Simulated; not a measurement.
Structure of liquid or glassy (it is in mid-quench) silicon (Si$_{100}$) (periodic cell): The frame is taken from the quench, at a set temperature of 1377 K (mean kinetic temperature of the ramp that ends there 1413 K), run with the CHGNet potential and a short-range wall. The volume is set by the preparation, not predicted. It is a model cell: composition and starting density were chosen by hand, and all elements were melted together. Levels lie close to the Fermi energy in this frame, and no moments were tried. The stretch lasted under a few ps.

```yaml
crystal:
  lattice:
    - [12.55950, 0.00000, 0.00000]
    - [0.00000, 12.55950, 0.00000]
    - [0.00000, 0.00000, 12.55950]
  atoms:
    - { symbol: Si, position: [0.56370, 0.98339, 0.17838] }
    - { symbol: Si, position: [0.88388, 0.49946, 0.92169] }
    - { symbol: Si, position: [0.11496, 0.48865, 0.52526] }
    - { symbol: Si, position: [0.62966, 0.22651, 0.70026] }
    - { symbol: Si, position: [0.11074, 0.85407, 0.17732] }
    - { symbol: Si, position: [0.88755, 0.07107, 0.12540] }
    - { symbol: Si, position: [0.55821, 0.59406, 0.18960] }
    - { symbol: Si, position: [0.34377, 0.25875, 0.89174] }
    - { symbol: Si, position: [0.73407, 0.71216, 0.45027] }
    - { symbol: Si, position: [0.37253, 0.42706, 0.09285] }
    - { symbol: Si, position: [0.97096, 0.94956, 0.85667] }
    - { symbol: Si, position: [0.61377, 0.41763, 0.16794] }
    - { symbol: Si, position: [0.91882, 0.24068, 0.68802] }
    - { symbol: Si, position: [0.94129, 0.75681, 0.21085] }
    - { symbol: Si, position: [0.10516, 0.29065, 0.60831] }
    - { symbol: Si, position: [0.12216, 0.18331, 0.85494] }
    - { symbol: Si, position: [0.52699, 0.14306, 0.11205] }
    - { symbol: Si, position: [0.72090, 0.08363, 0.01095] }
    - { symbol: Si, position: [0.46669, 0.77813, 0.01480] }
    - { symbol: Si, position: [0.44527, 0.95307, 0.95250] }
    - { symbol: Si, position: [0.77290, 0.36390, 0.84759] }
    - { symbol: Si, position: [0.38558, 0.16353, 0.57897] }
    - { symbol: Si, position: [0.42888, 0.52058, 0.44353] }
    - { symbol: Si, position: [0.14384, 0.17559, 0.46233] }
    - { symbol: Si, position: [0.36236, 0.35537, 0.63934] }
    - { symbol: Si, position: [0.05385, 0.55044, 0.71054] }
    - { symbol: Si, position: [0.55154, 0.82504, 0.80537] }
    - { symbol: Si, position: [0.96843, 0.68000, 0.86383] }
    - { symbol: Si, position: [0.70310, 0.02286, 0.73842] }
    - { symbol: Si, position: [0.48311, 0.30640, 0.22269] }
    - { symbol: Si, position: [0.83757, 0.12341, 0.86587] }
    - { symbol: Si, position: [0.05567, 0.53653, 0.12502] }
    - { symbol: Si, position: [0.41615, 0.77022, 0.60641] }
    - { symbol: Si, position: [0.94590, 0.37329, 0.33077] }
    - { symbol: Si, position: [0.27053, 0.41512, 0.40323] }
    - { symbol: Si, position: [0.18538, 0.66397, 0.57031] }
    - { symbol: Si, position: [0.62845, 0.98362, 0.54283] }
    - { symbol: Si, position: [0.66640, 0.28947, 0.43962] }
    - { symbol: Si, position: [0.29561, 0.78436, 0.35914] }
    - { symbol: Si, position: [0.43514, 0.65778, 0.85493] }
    - { symbol: Si, position: [0.06574, 0.08864, 0.04252] }
    - { symbol: Si, position: [0.04814, 0.73430, 0.39410] }
    - { symbol: Si, position: [0.22907, 0.65147, 0.25651] }
    - { symbol: Si, position: [0.45422, 0.19039, 0.74898] }
    - { symbol: Si, position: [0.07545, 0.71937, 0.71723] }
    - { symbol: Si, position: [0.70690, 0.62350, 0.72590] }
    - { symbol: Si, position: [0.24537, 0.08577, 0.29172] }
    - { symbol: Si, position: [0.26264, 0.01067, 0.13125] }
    - { symbol: Si, position: [0.85741, 0.07844, 0.55821] }
    - { symbol: Si, position: [0.11775, 0.29706, 0.29796] }
    - { symbol: Si, position: [0.68896, 0.72681, 0.20532] }
    - { symbol: Si, position: [0.46564, 0.86048, 0.33477] }
    - { symbol: Si, position: [0.92609, 0.96867, 0.43586] }
    - { symbol: Si, position: [0.48626, 0.56497, 0.01534] }
    - { symbol: Si, position: [0.88020, 0.60714, 0.09468] }
    - { symbol: Si, position: [0.19765, 0.41035, 0.03926] }
    - { symbol: Si, position: [0.41177, 0.95607, 0.63467] }
    - { symbol: Si, position: [0.46803, 0.40638, 0.87343] }
    - { symbol: Si, position: [0.86794, 0.81962, 0.55721] }
    - { symbol: Si, position: [0.51172, 0.58265, 0.69630] }
    - { symbol: Si, position: [0.36362, 0.11943, 0.01609] }
    - { symbol: Si, position: [0.73095, 0.10484, 0.42534] }
    - { symbol: Si, position: [0.16389, 0.48033, 0.83869] }
    - { symbol: Si, position: [0.71447, 0.57579, 0.91849] }
    - { symbol: Si, position: [0.63501, 0.91450, 0.98398] }
    - { symbol: Si, position: [0.12507, 0.27280, 0.12360] }
    - { symbol: Si, position: [0.86450, 0.93515, 0.25812] }
    - { symbol: Si, position: [0.32756, 0.22444, 0.39386] }
    - { symbol: Si, position: [0.85735, 0.58535, 0.27711] }
    - { symbol: Si, position: [0.70193, 0.83828, 0.67127] }
    - { symbol: Si, position: [0.24202, 0.65029, 0.85447] }
    - { symbol: Si, position: [0.17743, 0.91497, 0.32941] }
    - { symbol: Si, position: [0.25934, 0.04148, 0.81216] }
    - { symbol: Si, position: [0.77917, 0.36152, 0.58627] }
    - { symbol: Si, position: [0.94729, 0.28320, 0.89698] }
    - { symbol: Si, position: [0.67734, 0.90535, 0.34879] }
    - { symbol: Si, position: [0.02398, 0.09688, 0.74040] }
    - { symbol: Si, position: [0.70276, 0.75534, 0.00394] }
    - { symbol: Si, position: [0.47580, 0.32149, 0.45060] }
    - { symbol: Si, position: [0.93051, 0.81967, 0.74148] }
    - { symbol: Si, position: [0.13210, 0.75248, 0.97544] }
    - { symbol: Si, position: [0.74539, 0.53921, 0.55800] }
    - { symbol: Si, position: [0.04457, 0.55517, 0.31764] }
    - { symbol: Si, position: [0.16511, 0.02269, 0.61078] }
    - { symbol: Si, position: [0.16013, 0.93504, 0.95333] }
    - { symbol: Si, position: [0.56795, 0.41429, 0.71720] }
    - { symbol: Si, position: [0.45202, 0.04313, 0.29942] }
    - { symbol: Si, position: [0.56504, 0.81941, 0.49230] }
    - { symbol: Si, position: [0.95906, 0.37444, 0.08943] }
    - { symbol: Si, position: [0.63835, 0.42414, 0.96921] }
    - { symbol: Si, position: [0.72695, 0.42385, 0.32538] }
    - { symbol: Si, position: [0.20185, 0.32029, 0.76295] }
    - { symbol: Si, position: [0.08402, 0.87796, 0.51030] }
    - { symbol: Si, position: [0.93411, 0.14597, 0.35881] }
    - { symbol: Si, position: [0.34732, 0.54156, 0.61924] }
    - { symbol: Si, position: [0.83225, 0.48707, 0.71809] }
    - { symbol: Si, position: [0.95024, 0.62904, 0.56132] }
    - { symbol: Si, position: [0.87774, 0.23993, 0.18677] }
    - { symbol: Si, position: [0.55187, 0.03823, 0.84941] }
    - { symbol: Si, position: [0.15622, 0.90344, 0.75250] }
```

Calculation: PBE, scalar-relativistic without spin-orbit coupling (plane waves to 420 eV, PAW). Sampling: one k-point at (1/4, 1/4, 1/4); Fermi-Dirac width 0.1 eV; no spin polarisation. One k-point is coarse where levels lie close to the Fermi energy, as here: forces can move by some tenths of an eV/Å on a denser mesh.

**Question.** What static pressure (without the ions' kinetic part) does the frame have on this sampling and cutoff?

**Answer.** -1.25 GPa

**Question.** Give the DFT forces beside those of the CHGNet potential, and the mean absolute difference of the components.

**Answer.** 
```
atom      Fx     Fy     Fz  Fx CHGNet  Fy CHGNet  Fz CHGNet
-----  -----  -----  -----  ---------  ---------  ---------
Si1     1.81  -2.57  -0.51       1.70      -2.16      -0.44
Si2     1.24   0.77   0.56       1.02       0.69       0.38
Si3    -0.25  -0.79  -0.54      -0.04      -0.91      -0.28
Si4     1.21   0.49  -0.19       0.93       0.15      -0.22
Si5    -0.55  -1.33  -1.43      -0.58      -0.95      -1.52
Si6    -0.24  -0.79  -0.57      -0.16      -1.00      -0.50
Si7    -0.49   0.16   0.20      -0.27       0.20      -0.01
Si8     0.11   0.52  -0.17       0.09       0.25      -0.38
Si9    -0.12  -0.02  -0.09      -0.10       0.27       0.11
Si10    0.79  -0.15   0.12       1.08      -0.14       0.38
Si11    0.52   1.69   0.71       0.39       1.71       0.71
Si12    1.40   0.31  -0.30       1.22       0.59      -0.25
Si13   -0.12   0.62  -0.84      -0.09       0.50      -0.94
Si14    0.09   1.11   0.57       0.10       0.82       0.49
Si15   -1.16   0.67  -0.54      -0.91       0.85      -0.51
Si16    0.53   0.06   2.19       0.78       0.19       1.93
Si17   -0.21   1.92  -0.23      -0.23       2.04      -0.32
Si18   -0.01   0.15   0.24       0.16       0.01       0.51
Si19    0.47  -0.38   0.27       0.40      -0.44       0.13
Si20   -2.04  -0.38   0.90      -2.02      -0.95       1.18
Si21   -0.45  -1.52  -0.20      -0.22      -1.13      -0.13
Si22   -0.25  -0.30  -0.68      -0.20      -0.19      -0.57
Si23    0.22  -0.60  -0.36      -0.25      -0.70       0.15
Si24   -0.17  -0.18  -0.11      -0.04       0.03      -0.18
Si25    0.37  -0.52  -0.01       0.28      -0.64       0.27
Si26   -1.74  -2.82  -0.33      -1.29      -2.57      -0.33
Si27   -0.39   0.31  -0.17      -0.32       0.05       0.03
Si28   -0.18  -0.65   1.31       0.21      -0.45       1.39
Si29    0.75   0.34  -0.65       0.29       0.50      -0.52
Si30   -1.00  -0.52  -0.32      -1.29      -0.77      -0.20
Si31   -0.08  -0.49  -0.30       0.02      -0.76      -0.40
Si32    0.76  -0.22   0.10       0.97      -0.06       0.01
Si33   -0.01  -0.42   0.02       0.08      -0.66       0.14
Si34   -0.80  -0.33   0.25      -0.57       0.18       0.02
Si35   -0.82   0.04  -0.10      -0.85       0.04      -0.14
Si36    0.83   0.04  -0.34       0.55      -0.11      -0.40
Si37   -0.13   1.21   0.82       0.08       0.82       0.68
Si38    0.05  -0.38   0.61       0.08      -0.29       0.59
Si39    1.14  -0.47   0.85       0.86      -0.35       0.79
Si40   -0.26   0.11   0.21      -0.14       0.57       0.34
Si41    0.63   0.51  -0.06       0.63       0.41       0.24
Si42   -0.33  -0.62  -0.46      -0.15      -1.07      -0.46
Si43   -0.79  -0.50  -0.32      -0.97      -0.72      -0.43
Si44   -0.04  -0.49   0.97       0.01      -0.52       0.81
Si45    2.91   2.28  -0.57       2.30       1.82      -0.44
Si46   -1.14   1.50   0.32      -0.94       0.92       0.21
Si47    0.48   0.69   0.88       0.45       0.42       1.11
Si48   -0.40  -0.36  -1.32      -0.81      -0.42      -1.84
Si49   -0.52   1.08   1.65      -0.27       0.95       1.35
Si50    0.61   0.30   2.08       0.44       0.04       2.31
Si51    0.52   0.26  -0.01       0.56      -0.11      -0.16
Si52    0.17  -0.19  -0.27       0.14      -0.29      -0.05
Si53    1.27  -1.59  -0.13       0.67      -1.05      -0.45
Si54   -0.61  -0.49  -0.02      -0.32      -0.42      -0.09
Si55   -0.07   0.56  -0.65      -0.14       0.30      -0.65
Si56   -0.15   1.60  -1.13      -0.46       1.98      -1.23
Si57    0.09   0.93   0.35       0.07       0.68       0.10
Si58    0.00   0.15   1.18      -0.10      -0.09       0.97
Si59   -0.43  -0.32  -0.21      -0.15      -0.37       0.00
Si60    0.12   1.95   0.02       0.25       1.87       0.10
Si61    0.28  -0.43   0.12       0.62      -0.41       0.19
Si62   -0.39   0.50  -0.50      -0.42       0.37      -0.23
Si63    0.30  -0.33   1.72       0.25       0.05       1.63
Si64    0.10   2.41  -0.51       0.06       2.40      -0.43
Si65   -0.21   1.36   0.39      -0.65       1.67       0.00
Si66   -0.96  -1.92  -1.22      -0.88      -2.01      -1.17
Si67   -0.40  -0.72   0.06      -0.32      -0.48       0.23
Si68   -0.66  -0.44   0.13      -0.52      -0.04       0.07
Si69   -1.29   0.00   0.98      -0.99      -0.19       0.76
Si70    0.38  -0.42   0.27       0.10      -0.37       0.02
Si71    0.33   0.26  -0.13       0.10       0.22      -0.06
Si72   -0.48   0.98   2.01      -0.45       0.98       1.93
Si73    1.54   0.69   0.40       0.68       0.67       0.54
Si74   -0.39  -1.97  -0.26      -0.28      -1.89      -0.12
Si75   -0.22   0.00  -0.15      -0.15       0.04       0.17
Si76    0.74   0.38  -1.64       0.68       0.17      -1.13
Si77   -0.59  -1.98  -1.70      -0.44      -1.90      -1.42
Si78    0.25  -2.16   1.01       0.63      -2.25       0.88
Si79    0.73   0.92   0.22       0.78       0.69       0.04
Si80   -1.96   0.20  -0.88      -1.67       0.11      -0.86
Si81   -0.37  -0.77   0.02      -0.48      -0.96      -0.30
Si82    0.00   1.38  -1.69       0.14       1.58      -0.85
Si83    0.66  -0.58   0.52       0.65      -0.31       0.22
Si84    0.16   1.12  -0.68      -0.12       0.72      -0.43
Si85   -0.24   0.58   0.03      -0.38       0.50      -0.11
Si86    0.18  -1.88  -0.60       0.15      -1.56      -0.41
Si87   -1.97   0.80   1.33      -1.81       1.04       1.21
Si88   -0.01  -1.23   0.28      -0.06      -1.03      -0.02
Si89    0.00  -0.39  -0.69       0.23      -0.31      -0.99
Si90   -1.15  -1.39   1.01      -1.22      -1.28       1.00
Si91    1.03   0.17  -0.83       0.86       0.32      -0.70
Si92    1.45   0.21  -0.05       1.16       0.26      -0.45
Si93   -0.13   0.65  -0.84       0.13       0.86      -0.28
Si94   -0.02   0.87   0.28       0.05       0.46      -0.06
Si95   -0.64   0.47  -0.62      -0.58       0.86      -0.91
Si96    1.79  -0.32   0.51       1.41       0.06       0.16
Si97   -0.61   0.14  -0.83      -0.51       0.18      -0.68
Si98   -0.33   0.92   1.11      -0.37       0.76       1.09
Si99    0.97   1.35  -2.06       1.38       1.75      -2.15
Si100  -1.00  -1.37   0.27      -0.72      -1.25       0.22
```
(forces in eV/Å)
Mean absolute difference 0.188 eV/Å against an r.m.s. DFT component of 0.88 eV/Å.
